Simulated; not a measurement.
Base system: Li₂S in the anti-fluorite structure (space group Fm-3m, No. 225; a = 5.706 Å). Axes: x, y, z lie along the cube axes.

Level of theory: Kohn–Sham DFT with the PBE functional, run with PAW and 420 eV plane waves, no SOC.

It is then changed as follows: uniaxial strain ε_zz = −2.50 %, all other strain components held at zero, atoms relaxed at fixed cell.

Question: Predict the stress tensor and what it implies for the stiffness.

Answer: Stress of the strained cell less that of the base (GPa, compression positive):
```
   0.52    0.00    0.00
   0.00    0.52    0.00
   0.00    0.00    2.18
```

Then −Δσ_ii/ε with ε = -0.0250 gives secant stiffness values (nonlinear terms included at this strain): C33 ≈ 87 GPa, C13 ≈ 21 GPa and C23 ≈ 21 GPa.

No phonon test of stability was made.
